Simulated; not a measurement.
Starting geometry of a relaxation of a model of amorphous Cu$_{24}$Hf$_{24}$, as a machine-learned potential (CHGNet) left it. It is a model cell: composition and starting density were chosen by hand, and all elements were melted together.

```
CuHf
1.0
    9.37794     0.00000     0.00000
    0.00000     9.37794     0.00000
    0.00000     0.00000     9.37794
Cu Hf
24 24
Direct
  0.57673   0.65013   0.75996
  0.99182   0.68708   0.52938
  0.92555   0.73345   0.00358
  0.76841   0.34957   0.03436
  0.28648   0.83716   0.99635
  0.09219   0.92225   0.82887
  0.36298   0.33794   0.04208
  0.83313   0.53921   0.83283
  0.80031   0.81927   0.43070
  0.35891   0.78630   0.75837
  0.18357   0.65937   0.35764
  0.72902   0.86805   0.14430
  0.39279   0.58125   0.19710
  0.15070   0.63481   0.10137
  0.57033   0.87892   0.90256
  0.60350   0.68159   0.32271
  0.36152   0.57455   0.92637
  0.07974   0.18085   0.79318
  0.76829   0.27800   0.50113
  0.84597   0.29376   0.76918
  0.40383   0.16017   0.26982
  0.16496   0.08332   0.34444
  0.26842   0.37467   0.76365
  0.20740   0.19563   0.56530
  0.67582   0.05638   0.34337
  0.64002   0.62754   0.03738
  0.82611   0.80744   0.74272
  0.55920   0.37504   0.82417
  0.21605   0.37805   0.29631
  0.59584   0.38643   0.26349
  0.11710   0.64214   0.78916
  0.19553   0.10353   0.06550
  0.01435   0.87524   0.24077
  0.66859   0.08651   0.71488
  0.02898   0.40962   0.57187
  0.38917   0.86860   0.25127
  0.71897   0.54361   0.54841
  0.87567   0.05958   0.97450
  0.35360   0.07673   0.79137
  0.90068   0.56103   0.25992
  0.47241   0.25365   0.52850
  0.05135   0.39315   0.98345
  0.94552   0.05590   0.55822
  0.37120   0.56338   0.54797
  0.56479   0.11941   0.04569
  0.92497   0.23112   0.25621
  0.53742   0.86099   0.55317
  0.20603   0.88151   0.54480
```

Level of theory: PBE, scalar-relativistic without spin-orbit coupling (plane waves to 420 eV, PAW). Sampling: one k-point at (1/4, 1/4, 1/4); Fermi-Dirac width 0.1 eV; no spin polarisation. One k-point is coarse where levels lie close to the Fermi energy, as here: forces can move by some tenths of an eV/Å on a denser mesh. The cell may change its volume and shape.

Neighbours within Cu-Cu 3.22 Å, Cu-Hf 3.54 Å, Hf-Hf 4.10 Å count as bonded.

**Question.** What does the relaxation do?

**Answer.** The energy falls by 17 meV/atom in 10 steps, and the largest force component goes from 0.60 to 0.026 eV/Å. Self-consistency was reached. The volume changes by +1.1 %, to 833.8 Å³ (the energy change holds a step of up to some meV/atom where a fresh plane-wave basis is taken at the new cell). Stress components of up to 0.1 GPa stay. Mean coordination at one set of cut-offs (metal atoms count anions alone where O, N, F or Cl are present): Cu 10.33 to 10.38, Hf 14.75 to 14.62.

**Question.** How do the atoms move (Å, apart from the cell's own change and a common shift)?

**Answer.** 
```
atom     dx     dy     dz
----  -----  -----  -----
Cu5    0.66   0.07   0.14
Cu20   0.32   0.28  -0.27
Cu6    0.17  -0.23   0.34
Hf35   0.19   0.13  -0.36
Cu19   0.21   0.12  -0.31
Hf34   0.16   0.35   0.06
Cu14   0.00   0.37  -0.12
Hf47  -0.11   0.28   0.23
Hf36  -0.02  -0.01   0.33
Cu15   0.21   0.11  -0.22
Cu8   -0.22   0.02   0.19
Hf46   0.10  -0.19  -0.17
Cu7   -0.07  -0.24  -0.11
Hf31  -0.23  -0.13   0.05
Cu17  -0.20  -0.13   0.11
Hf42  -0.05  -0.25  -0.03
Hf32  -0.01  -0.21   0.13
Hf29   0.05  -0.03  -0.24
Cu18   0.00  -0.24  -0.03
Cu10  -0.10  -0.14   0.16
Hf37  -0.11  -0.16   0.12
Hf40  -0.04  -0.12  -0.17
Hf38   0.09  -0.15  -0.08
Cu13  -0.07   0.17  -0.07
Hf48  -0.03  -0.06   0.18
Hf28  -0.19   0.03   0.02
Cu11  -0.13  -0.10  -0.07
Cu22   0.12   0.00   0.14
Hf44   0.04   0.11  -0.15
Hf33  -0.07  -0.01   0.17
Hf26  -0.12   0.13  -0.01
Hf27  -0.04   0.02  -0.16
Cu4   -0.10  -0.12  -0.03
Cu23  -0.15   0.03  -0.06
Cu9   -0.14  -0.02   0.06
Hf43   0.00   0.07  -0.11
Cu12   0.04   0.03   0.12
Cu3   -0.12   0.04   0.00
Hf25  -0.04   0.06   0.10
Hf45   0.03  -0.11   0.04
Hf30  -0.07   0.09  -0.02
Hf39   0.08   0.03   0.07
Cu2   -0.07   0.07  -0.04
Cu24   0.01   0.01   0.08
Cu21   0.07  -0.01  -0.03
Cu1   -0.04   0.06   0.00
Cu16  -0.01  -0.01   0.04
Hf41   0.01   0.01  -0.01
```
